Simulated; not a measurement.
## A worked fit of the energy of slabs against their depth, with one run withheld: a (001) slab of LiCl (cut from a parent of space group no. 225; 4 atoms in the cell)

```
CELL_PARAMETERS angstrom
      3.64543     0.00000     0.00000
     -3.64543     3.64543     0.00000
      0.00000     0.00000    16.57769
ATOMIC_POSITIONS crystal
  Cl 0.00000 0.50000 0.57775
  Cl 0.00000 0.00000 0.42225
  Li 0.00000 0.00000 0.57775
  Li 0.00000 0.50000 0.42225
```
(The smallest cell of the table.)

Method of the run: PBEsol, default PAW files made with PBE (plane waves).

Base settings: basis.ecutwfc = 30.9 Ry; kpoints.mp_grid.grid = 9 9 1; hamiltonian.xc = pbesol; hamiltonian.pseudopotentials = {kind: paw} (the program's default PAW files); scf.occupations.method = fermi_dirac; scf.occupations.width = 0.0037 Ry.

The starting cell has typed, rounded lattice constants, without a prior relaxation at this level. The slab is cut from that crystal, and its faces are unrelaxed. Its lattice was rescaled by up to half a per cent. Spin polarisation is off, though cut faces can carry moments; a gap of a slab can lie between surface states.

Deep slabs follow E = 2Aγ + N·e, so a straight line through E against N gives the surface energy without a separate bulk run; a round N·e is taken off to keep the numbers short. The area A is 13.289 Å².

| atoms N | E − N·(-633.720 eV) (eV) |
|---|---|
| 4 | 0.3083 |
| 8 | 0.2464 |
| 12 | 0.1832 |
| 16 | ? |
| 20 | 0.0566 |
| 24 | -0.0066 |

Problem. Fit the line to the 5 rows given and predict the withheld one.

Solution. Means: x̄ = 13.600, ȳ = 0.15758. Σ(x − x̄)(y − ȳ) = -4.339 and Σ(x − x̄)² = 275.2, so b = -0.01577 and a = ȳ − b·x̄ = 0.37205; γ = a/2A = 0.224 J/m² (unrelaxed) and e = -633.7358 eV per atom. The largest residual of the fitted rows is 0.00067. At x = 16 the line gives 0.1197 eV. The run gave 0.1199 eV, a miss of 0.0002 eV. The rows were chosen because the form fits them, the withheld one included, so this shows the method and is no test of the form.

Keys are those of the program.
